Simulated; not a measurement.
Base system: C in the diamond structure (space group Fd-3m, No. 227; a = 3.572 Å). Axes: x, y, z lie along the cube axes.

Calculations: PBE (PAW, without spin-orbit coupling), earlier PAW set.

It is then changed as follows: uniaxial strain ε_xx = +0.79 %, all other strain components held at zero; the atoms relax in the strained cell.

Q: Predict the stress tensor and what it implies for the stiffness.

A: Stress of the strained cell less that of the base (GPa, compression positive):
```
  -8.21    0.00    0.00
   0.00   -0.93    0.00
   0.00    0.00   -0.93
```

Then −Δσ_ii/ε with ε = 0.0079 gives relaxed-ion elastic constants: C11 ≈ 1040 GPa, C12 ≈ 117 GPa and C13 ≈ 117 GPa.

Stability against distortions was not tested.
